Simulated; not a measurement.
## A computed series for Mo: response to strain

Consider Mo in the bcc (W type) structure (space group Im-3m, No. 229; relaxed with 0.1 eV smearing).

```yaml
crystal:
  lattice:
    - [-1.57548, 1.57548, 1.57548]
    - [1.57548, -1.57548, 1.57548]
    - [1.57548, 1.57548, -1.57548]
  atoms:
    - { symbol: Mo, position: [0.00000, 0.00000, 0.00000] }
```

Strains are applied to the cell and any free atomic positions relax.

Method: r2SCAN, no spin-orbit coupling.

Candidates:
(a) isotropic strain +0.50 %
(b) isotropic strain +2.50 %
(c) isotropic strain +2.00 %

Notes on the quantities. energy relative to the base: free energy F.

**Question.** Order them by energy relative to the base, lowest first.

**Answer.** (a) isotropic strain +0.50 % (+2.9 meV/atom), (c) isotropic strain +2.00 % (+45 meV/atom), (b) isotropic strain +2.50 % (+69 meV/atom)

Whether these cells are dynamically stable was not tested. All final runs are without spin polarisation.
